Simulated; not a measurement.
The reference is Fe in the hcp (Mg type) structure (space group P6_3/mmc, No. 194; a = 2.429 Å, c = 3.842 Å; non-magnetic; a cell from a computed database, its experimental status unchecked).

The other end (x = 1) is Ru in the hcp (Mg type) structure (space group P6_3/mmc, No. 194): 13.32 Å³/atom, gap zero.

Method: Kohn–Sham DFT with the PBEsol functional, run with PAW and 420 eV plane waves, no spin-orbit coupling.

Base values:

Volume per atom: 9.81 Å³
Band gap: zero

Modification: a fraction x = 0.333 of the Fe sites is given to Ru, ordered in a cell of 6 atoms (starting symmetry P-3m1) and fully relaxed.

Starting cell:

```yaml
crystal:
  lattice:
    - [-1.26087, -2.18390, 0.00000]
    - [-1.26087, 2.18390, 0.00000]
    - [0.00000, 0.00000, -11.96545]
  atoms:
    - { symbol: Fe, position: [0.66667, 0.33333, 0.91667] }
    - { symbol: Ru, position: [0.66667, 0.33333, 0.58333] }
    - { symbol: Fe, position: [0.66667, 0.33333, 0.25000] }
    - { symbol: Fe, position: [0.33333, 0.66667, 0.75000] }
    - { symbol: Ru, position: [0.33333, 0.66667, 0.41667] }
    - { symbol: Fe, position: [0.33333, 0.66667, 0.08333] }
```

Problem. Estimate the effect on the mixing energy, volume per atom and band gap.

Solution. The mixing energy is +0.12 eV/atom (to 0.01 eV only: unlike meshes or grids); the volume per atom goes up by 1.37 Å³ to 11.18 Å³; the band gap is still zero.

These are small ordered cells, not random alloys; other orderings at the same x differ. Whether these cells are dynamically stable was not tested. Starting moments died away, wholly or in part, for x(Ru) = 0.333, 6 atoms, P-3m1 and the base; another magnetic solution may exist. All final runs are without spin polarisation. This is not the structure that Fe has at room temperature and ambient pressure.
